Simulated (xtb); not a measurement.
xtb 6.7.1, GFN2-xTB: Ca(k2OAc)(nacnac)(OH2)2, 36 atoms. The geometry is a generated start, not checked to be a minimum at this level.

- run flags: --grad
- method: GFN2-xTB
- --acc: 1 (default)
- --etemp (K): 300 (default)
- basis functions: 90
- valence electrons: 92

One run each on 1 thread. Values of broydamp tried: 0.02, 0.05, 0.1, 0.2, 0.4 (default), 0.6, 0.8, 1.

Question: Which value of broydamp needs the fewest SCC iterations, and what happens away from it?

Answer: Fewest SCC iterations, within one of each other: 0.2 with 14, 0.4 (default) with 14, 0.6 with 14. The count rises to 22 at 0.02. All converge to one solution.

```tsv
broydamp	SCC iterations	end
0.02	22	same solution
0.05	20	same solution
0.1	17	same solution
0.2	14	same solution
0.4 (default)	14	same solution
0.6	14	same solution
0.8	16	same solution
1	17	same solution
```
